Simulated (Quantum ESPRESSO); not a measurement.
Refining one setting for KCl (Fm-3m, 2 atoms in the cell)

```xyz
2
Lattice="-3.1623 0.0000 3.1623 0.0000 3.1623 3.1623 -3.1623 3.1623 0.0000" Properties=species:S:1:pos:R:3 pbc="T T T"
K      0.0000     0.0000     0.0000
Cl    -3.1623     3.1623     3.1623
```

Method of the run: revPBE, GBRV 1.5 ultrasoft (PBE) pseudopotentials (plane waves; Quantum ESPRESSO).

The starting cell comes from a database of computed structures (which also holds hypothetical and non-ambient phases and stackings), without a prior relaxation at this level. Its lattice was rescaled by a random factor within 2.5 % of one.

Held fixed: ecutwfc = 40 Ry; ecutrho = 200 Ry; occupations = smearing; smearing = gauss; degauss = 0.000734986 Ry; input_dft = revpbe; potentials = {K: k_pbe_v1.4.uspp.F.UPF, Cl: cl_pbe_v1.4.uspp.F.UPF}; conv_thr = 1e-08 Ry; mixing_beta = 0.5.

ΔF is the free energy per atom less that of the last row (automatic 22 22 22 0 0 0).

| K_POINTS | ΔF (meV/atom) | pressure (GPa) | gap on the mesh (eV) | k-points | plane waves |
|---|---|---|---|---|---|
| automatic 1 1 1 0 0 0 | 1329.5 | 12.68 | – | 1 | 1837 |
| automatic 2 2 2 0 0 0 | 32.5 | 1.38 | 5.428 | 3 | 1837 |
| automatic 3 3 3 0 0 0 | 1.20 | 1.10 | 5.448 | 4 | 1853 |
| automatic 4 4 4 0 0 0 | 0.21 | 1.09 | 5.449 | 8 | 1847 |
| automatic 5 5 5 0 0 0 | 0.00 | 1.10 | 5.450 | 10 | 1849 |
| automatic 6 6 6 0 0 0 | 0.15 | 1.08 | 5.450 | 16 | 1853 |
| automatic 7 7 7 0 0 0 | -0.13 | 1.09 | 5.450 | 20 | 1841 |
| automatic 9 9 9 0 0 0 | -0.05 | 1.09 | 5.450 | 35 | 1853 |
| automatic 10 10 10 0 0 0 | 0.01 | 1.09 | 5.450 | 47 | 1849 |
| automatic 12 12 12 0 0 0 | 0.01 | 1.09 | 5.450 | 72 | 1853 |
| automatic 14 14 14 0 0 0 | 0.00 | 1.09 | 5.450 | 104 | 1845 |
| automatic 18 18 18 0 0 0 | -0.01 | 1.09 | 5.450 | 195 | 1853 |
| automatic 22 22 22 0 0 0 | 0.00 | 1.09 | 5.450 | 328 | 1853 |

Pressure within 0.1 GPa of the last row: from K_POINTS = automatic 3 3 3 0 0 0 on; the one before it is off by 0.30 GPa. The value it settles on is 1.09 GPa at this level of theory and with the other settings as held.

Gap on the mesh within 0.01 eV of the last row: from K_POINTS = automatic 3 3 3 0 0 0 on; the one before it is off by 0.021 eV.

The gap is read on the k-point mesh of the run and can differ from the gap over the whole zone at this level.
